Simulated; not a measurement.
A geometry from early in the relaxation of a constructed model of the (111) surface of fcc Ni, ferromagnetic, (√3x√3)R30° layer of Sn, one a cell, on the site that continues the host's stacking (bottom of the slab: a bare face, its two planes held).

```
CELL_PARAMETERS angstrom
      3.73286     2.15517     0.00000
     -3.73286     2.15517     0.00000
      0.00000     0.00000    29.00000
ATOMIC_POSITIONS crystal
  Ni 0.00000 0.66667 0.28441
  Ni 0.33333 0.33333 0.28441
  Ni 0.66667 0.00000 0.28441
  Ni 0.00000 0.33333 0.35447
  Ni 0.33333 0.00000 0.35447
  Ni 0.66667 0.66667 0.35447
  Ni 0.00000 0.00000 0.42454
  Ni 0.33333 0.66667 0.42454
  Ni 0.66667 0.33333 0.42454
  Ni 0.00000 0.66667 0.49461
  Ni 0.33333 0.33333 0.49461
  Ni 0.66667 0.00000 0.49461
  Ni 0.00000 0.33333 0.56467
  Ni 0.33333 0.00000 0.56467
  Ni 0.66667 0.66667 0.56467
  Ni 0.00000 0.00000 0.63474
  Ni 0.33333 0.66667 0.63474
  Ni 0.66667 0.33333 0.63474
  Sn 0.00000 0.66667 0.71559
```

Model: 19-atom slab, 12.5 Å thick at the start, 10x10x1 mesh, Fermi-Dirac 0.1 eV, dipole correction, one frame; symmetry of the start imposed; spin-polarised, no spin-orbit, no U.

Task: Which of the free atoms feel forces over three tenths of the largest in PBE, and what are they? Held atoms (counted from 1): 1, 2, 3, 4, 5, 6.

Result: 

| atom | Fx (eV/Å) | Fy | Fz |
|---|---|---|---|
| Sn19 | 0.00 | 0.00 | -1.39 |
| Ni16 | 0.03 | -0.02 | 0.42 |
| Ni17 | -0.03 | -0.02 | 0.42 |
| Ni18 | 0.00 | 0.03 | 0.42 |
